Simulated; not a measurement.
Start of a relaxation of (Ge)7/(GaAs)7 zinc blende (110) superlattice on Ge +1.0% (the substrate's cell is 0.3 % off cubic on its mesh, so the two in-plane strains differ):

```yaml
crystal:
  lattice:
    - [4.11842, 0.00000, 0.00000]
    - [0.00000, 5.80815, 0.00000]
    - [0.00000, 0.00000, 28.30160]
  atoms:
    - { symbol: Ge, position: [0.00000, 0.00000, 0.00000] }
    - { symbol: Ge, position: [0.50000, 0.25000, 0.00000] }
    - { symbol: Ge, position: [0.50000, 0.50000, 0.07153] }
    - { symbol: Ge, position: [0.00000, 0.75000, 0.07153] }
    - { symbol: Ge, position: [0.00000, 0.00000, 0.14307] }
    - { symbol: Ge, position: [0.50000, 0.25000, 0.14307] }
    - { symbol: Ge, position: [0.50000, 0.50000, 0.21460] }
    - { symbol: Ge, position: [0.00000, 0.75000, 0.21460] }
    - { symbol: Ge, position: [0.00000, 0.00000, 0.28614] }
    - { symbol: Ge, position: [0.50000, 0.25000, 0.28614] }
    - { symbol: Ge, position: [0.50000, 0.50000, 0.35767] }
    - { symbol: Ge, position: [0.00000, 0.75000, 0.35767] }
    - { symbol: Ge, position: [0.00000, 0.00000, 0.42921] }
    - { symbol: Ge, position: [0.50000, 0.25000, 0.42921] }
    - { symbol: Ga, position: [0.50000, 0.50000, 0.50064] }
    - { symbol: As, position: [0.00000, 0.75000, 0.50064] }
    - { symbol: Ga, position: [0.00000, 0.00000, 0.57196] }
    - { symbol: As, position: [0.50000, 0.25000, 0.57196] }
    - { symbol: Ga, position: [0.50000, 0.50000, 0.64328] }
    - { symbol: As, position: [0.00000, 0.75000, 0.64328] }
    - { symbol: Ga, position: [0.00000, 0.00000, 0.71460] }
    - { symbol: As, position: [0.50000, 0.25000, 0.71460] }
    - { symbol: Ga, position: [0.50000, 0.50000, 0.78593] }
    - { symbol: As, position: [0.00000, 0.75000, 0.78593] }
    - { symbol: Ga, position: [0.00000, 0.00000, 0.85725] }
    - { symbol: As, position: [0.50000, 0.25000, 0.85725] }
    - { symbol: Ga, position: [0.50000, 0.50000, 0.92857] }
    - { symbol: As, position: [0.00000, 0.75000, 0.92857] }
```

These are PBE (plane waves to 420 eV, PAW) values and carry that method's errors. Spin–orbit coupling is left out. Its k-point mesh 8×6×1, Fermi–Dirac width 0.01 eV.

Held fixed: cell quantities a, b, angles; free forces relaxed under 0.02 eV/Å.

Problem. What does it relax into, and how much energy is released?

Solution. The energy falls by 0.054 eV, and the end has space group Pmm2, which the start had and the run cannot lower.

```yaml
crystal:
  lattice:
    - [4.11842, 0.00000, 0.00000]
    - [0.00000, 5.80815, 0.00000]
    - [0.00000, 0.00000, 28.38844]
  atoms:
    - { symbol: Ge, position: [0.00000, 0.99720, 0.00111] }
    - { symbol: Ge, position: [0.50000, 0.24489, 0.99906] }
    - { symbol: Ge, position: [0.50000, 0.48643, 0.07164] }
    - { symbol: Ge, position: [0.00000, 0.73504, 0.07137] }
    - { symbol: Ge, position: [0.00000, 0.98884, 0.14285] }
    - { symbol: Ge, position: [0.50000, 0.23754, 0.14325] }
    - { symbol: Ge, position: [0.50000, 0.48873, 0.21460] }
    - { symbol: Ge, position: [0.00000, 0.73748, 0.21460] }
    - { symbol: Ge, position: [0.00000, 0.98884, 0.28636] }
    - { symbol: Ge, position: [0.50000, 0.23754, 0.28596] }
    - { symbol: Ge, position: [0.50000, 0.48643, 0.35757] }
    - { symbol: Ge, position: [0.00000, 0.73504, 0.35784] }
    - { symbol: Ge, position: [0.00000, 0.99720, 0.42810] }
    - { symbol: Ge, position: [0.50000, 0.24489, 0.43015] }
    - { symbol: Ga, position: [0.50000, 0.50460, 0.49979] }
    - { symbol: As, position: [0.00000, 0.75586, 0.50117] }
    - { symbol: Ga, position: [0.00000, 0.01480, 0.57208] }
    - { symbol: As, position: [0.50000, 0.26221, 0.57239] }
    - { symbol: Ga, position: [0.50000, 0.51253, 0.64358] }
    - { symbol: As, position: [0.00000, 0.76044, 0.64320] }
    - { symbol: Ga, position: [0.00000, 0.01255, 0.71460] }
    - { symbol: As, position: [0.50000, 0.26047, 0.71460] }
    - { symbol: Ga, position: [0.50000, 0.51253, 0.78563] }
    - { symbol: As, position: [0.00000, 0.76044, 0.78601] }
    - { symbol: Ga, position: [0.00000, 0.01480, 0.85713] }
    - { symbol: As, position: [0.50000, 0.26221, 0.85682] }
    - { symbol: Ga, position: [0.50000, 0.50460, 0.92942] }
    - { symbol: As, position: [0.00000, 0.75586, 0.92803] }
```
